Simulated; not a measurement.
A structure of HfO2-1T on HfO2-1T (facing atoms over hollows or bridges) off equilibrium:

```xyz
6
Lattice="3.2421 0.0000 0.0000 -1.6211 2.8077 0.0000 0.0000 0.0000 26.1100" Properties=species:S:1:pos:R:3 pbc="T T T"
O      1.6211     0.9359     9.0000
Hf     0.0000     0.0000    10.2025
O      0.0000     1.8718    11.4050
O      1.6211     1.8718    14.7050
Hf     0.0000     0.9359    15.9075
O      1.6211     0.0000    17.1100
```

Computed with PBE+D3(BJ) (plane waves to 420 eV, PAW). No spin–orbit coupling. Its k-point mesh 12×12×1, Fermi–Dirac width 0.01 eV. A dipole correction is on.

Task: What forces act on the atoms (eV/Å, in the order given)?

Result: 
```csv
atom,Fx,Fy,Fz
O1,0.000,0.000,3.408
Hf2,0.000,-0.002,0.052
O3,0.000,-0.002,-3.386
O4,0.000,0.002,3.386
Hf5,0.000,0.002,-0.052
O6,0.000,0.000,-3.408
```
